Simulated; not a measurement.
Starting structure for a constructed model of the (111) surface of fcc Ir, p(2x2) layer of I, one a cell, on the site that continues the host's stacking (bottom of the slab: a bare face, its two planes held).

```yaml
crystal:
  lattice:
    - [5.47440, 0.00000, 0.00000]
    - [-2.73720, 4.74097, 0.00000]
    - [0.00000, 0.00000, 30.00000]
  atoms:
    - { symbol: Ir, position: [0.16667, 0.83333, 0.27283] }
    - { symbol: Ir, position: [0.16667, 0.33333, 0.27283] }
    - { symbol: Ir, position: [0.66667, 0.83333, 0.27283] }
    - { symbol: Ir, position: [0.66667, 0.33333, 0.27283] }
    - { symbol: Ir, position: [0.33333, 0.66667, 0.34733] }
    - { symbol: Ir, position: [0.33333, 0.16667, 0.34733] }
    - { symbol: Ir, position: [0.83333, 0.66667, 0.34733] }
    - { symbol: Ir, position: [0.83333, 0.16667, 0.34733] }
    - { symbol: Ir, position: [0.50000, 0.50000, 0.42183] }
    - { symbol: Ir, position: [0.50000, 0.00000, 0.42183] }
    - { symbol: Ir, position: [0.00000, 0.50000, 0.42183] }
    - { symbol: Ir, position: [0.00000, 0.00000, 0.42183] }
    - { symbol: Ir, position: [0.66667, 0.33333, 0.49633] }
    - { symbol: Ir, position: [0.66667, 0.83333, 0.49633] }
    - { symbol: Ir, position: [0.16667, 0.33333, 0.49633] }
    - { symbol: Ir, position: [0.16667, 0.83333, 0.49633] }
    - { symbol: Ir, position: [0.83333, 0.16667, 0.57082] }
    - { symbol: Ir, position: [0.83333, 0.66667, 0.57082] }
    - { symbol: Ir, position: [0.33333, 0.16667, 0.57082] }
    - { symbol: Ir, position: [0.33333, 0.66667, 0.57082] }
    - { symbol: Ir, position: [0.00000, 0.00000, 0.64532] }
    - { symbol: Ir, position: [0.00000, 0.50000, 0.64532] }
    - { symbol: Ir, position: [0.50000, 0.00000, 0.64532] }
    - { symbol: Ir, position: [0.50000, 0.50000, 0.64532] }
    - { symbol: I, position: [0.16667, 0.83333, 0.72717] }
```

Computed with PBE (plane waves to 420 eV, PAW).

Slab: 25 atoms, 13.6 Å thick at the start with caps and adatoms (thin: gaps and levels are the slab's own); k 8x8x1, smearing 0.1 eV, dipole-corrected; 8 atoms held, the rest relaxed; start symmetry kept, larger cells not searched; no spin, no spin-orbit, no U. Held atoms (counted from 1): 1, 2, 3, 4, 5, 6, 7, 8.

Problem. Which atoms move most when this structure relaxes, how far, and what energy is gained?

Solution. the energy falls by 0.23 eV. It is one candidate, not shown to be the stable structure of the face. Moves over a fifth of the largest (Å, atoms counted from 1):

```csv
atom,Δx,Δy,Δz
I25,0.00,0.00,-0.25
Ir24,0.00,0.00,-0.09
```

Path of the relaxation:

```csv
step,E − E_final (eV),largest force component (eV/Å)
1,0.228,1.205
2,0.109,1.065
3,0.004,0.133
4,0.000,0.042
5,0.000,0.029
6,0.000,0.004
```
